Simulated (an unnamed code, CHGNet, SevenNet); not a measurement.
# NiGe (Pnma, No. 62; start mp-1099): properties by level of theory

```json
[
 {"level (code)": "CHGNet 0.3.0 (CHGNet)", "equilibrium volume per atom (Å³/atom)": "13.68", "formation enthalpy (eV/atom)": "-0.395"},
 {"level (code)": "SevenNet-0 (SevenNet)", "equilibrium volume per atom (Å³/atom)": "13.64", "formation enthalpy (eV/atom)": "-0.309"},
 {"level (code)": "PBEsol (unnamed code)", "equilibrium volume per atom (Å³/atom)": "13.11", "formation enthalpy (eV/atom)": "-0.371"}
]
```

Caveats: CHGNet 0.3.0 was trained on energies with corrections fitted to measured formation enthalpies, though that scheme has none for NiGe, Ni or Ge; the relaxation could not lower the start's symmetry, so the cell can be a saddle point above a distorted one (CHGNet 0.3.0, SevenNet-0, PBEsol). The unnamed code's density-functional and Hartree–Fock values are scalar-relativistic unless marked +SOC, with PAW data made under PBE.

The crystal itself was run without spin with PBEsol.

A start named mp-… is a Materials Project structure, which can be a computed phase never made.

The unnamed code is a program for electronic structure.
